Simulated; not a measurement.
Step 1 of the relaxation of B on the Si site + 1 H in silicon, charge 0: positions (Å) and forces (eV/Å). The numbers are results of PBE, PAW (plane waves to 420 eV), not measurements. 2×2×2 shifted k-points, no spin polarisation. The relaxation began with H near the centre of a B–Si bond, whose two atoms were pushed apart to make room, and the other atoms near their host sites, with small random moves. Other starts of this defect can end lower.

```
65
Lattice="10.9400 0.0000 0.0000 0.0000 10.9400 0.0000 0.0000 0.0000 10.9400" Properties=species:S:1:pos:R:3:forces:R:3 pbc="T T T"
B     -0.2624    -0.2419    -0.1811    0.0612    0.3141   -0.1791
Si     0.0376     2.7499     2.6907   -0.6167    0.2545    0.9710
Si     1.5680     1.4891     1.5548    0.2141    1.2764   -0.0782
Si     1.3763     4.1028     4.1007   -0.1450    0.1346    0.0792
Si     2.7333    -0.0176     2.6777    0.8829   -0.6938    1.5731
Si     2.7697     2.7572     0.0436    0.0947    0.1124   -0.7812
Si     4.1108     1.3662     4.0992   -0.2048   -0.1894   -0.0670
Si     4.1099     4.1031     1.3727    0.2710    0.3341    0.1417
Si    -0.0084    -0.0020     5.4674    0.0845   -0.0319    0.0316
Si     0.0184     2.6791     8.2169   -0.1122    0.8042   -0.1961
Si     1.3603     1.3623     6.8361    0.3601   -0.2839    0.0161
Si     1.3755     4.0986     9.5736   -0.1437   -0.1568    0.1555
Si     2.7756     0.0231     8.2427   -0.7695   -0.3901   -0.3319
Si     2.7278     2.7317     5.4658    0.0621   -0.0043    0.0571
Si     4.1062     1.3749     9.5689    0.1805    0.1790    0.4255
Si     4.1091     4.0976     6.8412   -0.1521    0.0177    0.0096
Si    -0.0055     5.4741    -0.0059   -0.0012   -0.0468   -0.0250
Si    -0.0261     8.2560     2.7171    0.2130   -0.4855    0.1612
Si     1.3602     6.8427     1.3678    0.0978    0.3197   -0.0881
Si     1.3743     9.5779     4.1050   -0.1689    0.0819   -0.1694
Si     2.7300     5.4665     2.7284    0.0182    0.1221    0.0468
Si     2.7554     8.2614    -0.0021   -0.4156   -0.6085   -0.1221
Si     4.1063     6.8388     4.0945   -0.0888    0.0044    0.0410
Si     4.1092     9.5785     1.3670    0.2554   -0.0745   -0.1331
Si    -0.0053     5.4758     5.4744    0.1236   -0.1179   -0.1679
Si    -0.0046     8.1612     8.1642    0.0757    0.5273    0.4815
Si     1.3704     6.8325     6.8306    0.0499   -0.1800   -0.0742
Si     1.3216     9.5967     9.6027   -1.0861    0.6593    0.4197
Si     2.7348     5.4726     8.2136    0.0668   -0.0906   -0.1385
Si     2.7265     8.2020     5.4694    0.1957    0.0324   -0.0284
Si     4.1068     6.8327     9.5662   -0.1145    0.2609    0.2149
Si     4.1084     9.5687     6.8431   -0.1620    0.0748    0.0629
Si     5.4650    -0.0072    -0.0021    0.1344    0.1636   -0.0531
Si     5.4663     2.7278     2.7310    0.1431    0.1357    0.0620
Si     6.8437     1.3722     1.3629   -0.5275   -0.2564    0.1895
Si     6.8350     4.1112     4.1023   -0.0094   -0.1118    0.0069
Si     8.1565     0.0280     2.7565    0.4515   -0.2153   -0.0783
Si     8.1788     2.7150     0.0502    0.2610    0.4958   -0.6392
Si     9.5811     1.3683     4.1001    0.0421    0.1747   -0.1737
Si     9.5645     4.0989     1.3656    0.0852    0.1279   -0.1267
Si     5.4648    -0.0050     5.4754    0.0533   -0.0020   -0.0396
Si     5.4722     2.7366     8.2136   -0.0182    0.0374   -0.0990
Si     6.8296     1.3702     6.8407   -0.0202   -0.0984   -0.0080
Si     6.8287     4.1029     9.5707    0.1846   -0.0442    0.2069
Si     8.1827     0.0337     8.2494    0.3114   -0.1300   -0.5196
Si     8.2049     2.7342     5.4790    0.0264    0.0612   -0.1641
Si     9.5532     1.4242     9.5684    0.6918   -1.8345    1.2543
Si     9.5753     4.1038     6.8290    0.1625   -0.1926    0.3242
Si     5.4744     5.4776    -0.0020   -0.0480   -0.0562    0.0094
Si     5.4746     8.2127     2.7354    0.0014   -0.0919    0.0411
Si     6.8448     6.8391     1.3625   -0.1596    0.0450   -0.0179
Si     6.8389     9.5669     4.1094   -0.1050    0.0352    0.1280
Si     8.2049     5.4789     2.7340    0.0777   -0.0827    0.1224
Si     8.1794     8.2504     0.0297    0.1471   -0.6647   -0.4213
Si     9.5804     6.8395     4.0986    0.0142    0.1921   -0.0323
Si     9.5141     9.5689     1.3808    1.0093    1.3692   -1.0462
Si     5.4625     5.4714     5.4748    0.0504   -0.0027   -0.0753
Si     5.4652     8.1984     8.2012    0.2045   -0.0065    0.0185
Si     6.8385     6.8287     6.8361   -0.0564    0.1166   -0.0081
Si     6.8454     9.5769     9.5723   -0.3344   -0.0309    0.0089
Si     8.1999     5.4683     8.1978    0.0784   -0.0877    0.1208
Si     8.2099     8.2021     5.4770   -0.0524   -0.0705   -0.1099
Si     9.5636     6.8376     9.5713   -0.1773    0.1929    0.1140
Si     9.5653     9.5695     6.8330   -0.1167    0.1941    0.3020
H      0.6690     0.7435     0.7010   -1.6314   -1.5182   -1.6050
```

The cell's energy here lies 1.43 eV above the relaxed end, reached after 7 steps.
